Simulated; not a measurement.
# Effect of tensor shear ε_xz = +0.57 % on Lu

Take Lu in the hcp (Mg type) structure (space group P6_3/mmc, No. 194; a = 3.506 Å, c = 5.482 Å; relaxed with 0.1 eV smearing) as the base. Axes: x lies along a and z along c of the hexagonal cell.

The change: a pure shear with ε_xz = ε_zx = 0.0057, atoms relaxed at fixed cell.

Method: PBE, PAW, cutoff 420 eV, scalar-relativistic without spin-orbit coupling. k-mesh 19×19×11 (Γ-centred); smearing 0.1 eV (Fermi–Dirac).

The volume per atom is still 29.18 Å³ and the space group becomes C2/c (No. 15) (base: P6_3/mmc (No. 194)). The shortest interatomic distance drops by 0.016 Å, from 3.407 Å to 3.391 Å and the energy increases by 0.4 meV/atom. The band gap is still zero and the stress (xx, yy, zz, yz, xz, xy; compression positive) amounts to (0.0, 0.0, 0.0, 0.0, -0.3, 0.0) GPa.

The cells carry an imposed strain or load. Stability against distortions was not tested.
